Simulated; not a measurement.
Start from HfO$_{2}$ in the fluorite structure (space group Fm-3m, No. 225; a = 5.098 Å). Axes: x, y, z lie along the cube axes.

The values are results of PBE, no spin-orbit coupling, not measurements.

Strains are applied to the cell and any free atomic positions relax.

One change was made to it. Results:

```csv
quantity,base,after
energy relative to the base (free energy F),0 meV/atom,+18 meV/atom
electron mass,"1.2 mₑ along k, 0.74 mₑ across (at X)","1.7 mₑ along z, 0.56 mₑ across (at Γ)"
```

Which of these changes matches the shifts?
A) uniaxial strain ε_zz = +1.00 %
B) uniaxial strain ε_zz = −2.00 %
C) uniaxial strain ε_zz = +1.50 %
D) uniaxial strain ε_zz = +3.00 %
E) uniaxial strain ε_zz = −3.00 %

E, uniaxial strain ε_zz = −3.00 %. For comparison, the energy relative to the base in the other runs: uniaxial strain ε_zz = +3.00 % gives +16 meV/atom; uniaxial strain ε_zz = −2.00 % gives +7.8 meV/atom; uniaxial strain ε_zz = +1.50 % gives +4.2 meV/atom; uniaxial strain ε_zz = +1.00 % gives +1.8 meV/atom.

With Hf present, leaving out spin-orbit coupling can change the band edges. The levels and masses belong to the bands next to the band gap. Masses are band curvatures over ±0.01 Å⁻¹ around the edge. Along k means along the line from Γ to the band edge. Whether these cells are dynamically stable was not tested. This is not the structure that HfO2 has at room temperature and ambient pressure.
